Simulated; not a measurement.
BP (I-4m2), the program with PBE with spin-orbit coupling, rigid bands: Condition of this run: uniaxial stress along [001] of 4 GPa (compression positive) (the target of the relaxation). band gap 0.98 eV, N_c = 1.39e19 cm⁻³ and N_v = 6.04e18 cm⁻³ at 300 K, conductivity masses along y (a = (0.00, 2.27, 2.23) Å; b = (2.27, 0.00, 2.23) Å; c = (2.27, 2.27, 0.00) Å) of 0.240 mₑ (electrons) and 0.348 mₑ (holes). Take k_BT = 0.02585 eV.

Q: What thermal injection velocity √(2k_BT/πm) limits a ballistic channel along the direction named?

A: 1.10e7 cm/s for electrons and 9.12e6 cm/s for holes, a ratio of √(m_h/m_e) = 1.20, for dilute carriers.

Q: What built-in voltage has an abrupt junction with N_A = 1e16 and N_D = 1e18 cm⁻³, all dopants ionised?

A: V_bi = E_g/e − (k_BT/e) ln(N_c N_v/(N_A N_D)) = 0.98 − 0.02585 × 9.04 = 0.75 V. It follows the computed gap one for one.

Q: A film of it is 8 nm thick, with its normal along the direction named. Estimate the confinement energies in an infinite well.

A: ħ²π²/(2m t²) = 0.376 eV·nm²/(m/mₑ × t²) gives 24.5 meV for electrons and 16.9 meV for holes, so the gap would widen to about 1.02 eV. Finite barriers and nonparabolic bands lower this, and with several valleys or bands the heaviest mass along the normal sets the lowest level, not this average.

Rigid, parabolic bands with the computed gap; masses take one relaxation time for all states. Geometry: cell and atoms relaxed with PBEsol.
